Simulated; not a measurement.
The parent structure is GaP in the zinc blende structure (space group F-43m, No. 216; a = 5.506 Å). Axes: x, y, z lie along the cube axes.

Structures relaxed with PBE (PAW, no spin-orbit coupling).

Base:

Simulated powder pattern, Mo Kα, λ = 0.71073 Å (kinematic, ideal powder, no thermal factors, no anomalous dispersion; the 14 strongest lines at most, above 2 %, up to 2θ = 40°):

```
2θ (°)  I/Imax (%)    hkl
------  ----------  -----
12.84          100  (111)
14.83           15  (200)
21.04           68  (220)
24.72           50  (311)
25.84          4.5  (222)
29.92           12  (400)
32.68           20  (331)
33.55          5.5  (420)
36.87           23  (422)
39.19           14  (511)
```

After one change:

Simulated powder pattern, Mo Kα, λ = 0.71073 Å (kinematic, ideal powder, no thermal factors, no anomalous dispersion; the 14 strongest lines at most, above 2 %, up to 2θ = 40°):

| 2θ (°) | I/Imax (%) |
|---|---|
| 12.79 | 100 |
| 12.86 | 33 |
| 14.80 | 20 |
| 20.95 | 45 |
| 21.03 | 45 |
| 24.62 | 17 |
| 24.66 | 34 |
| 24.73 | 16 |
| 29.85 | 16 |
| 32.54 | 14 |
| 36.71 | 7.7 |
| 36.76 | 15 |
| 36.90 | 7.6 |
| 39.05 | 7.2 |

Q: Which change produced these results?
(A) biaxial strain +2.08 %, plane normal [111], relaxed out of plane
(B) biaxial strain +1.67 %, plane normal [111], relaxed out of plane
(C) biaxial strain +0.42 %, plane normal [111], relaxed out of plane
(D) biaxial strain −0.42 %, plane normal [111], relaxed out of plane

A: C, biaxial strain +0.42 %, plane normal [111], relaxed out of plane. Its volume per atom is 21.00 Å³ against 20.86 Å³, and its space group is R3m (No. 160).

No phonon test of stability was made.
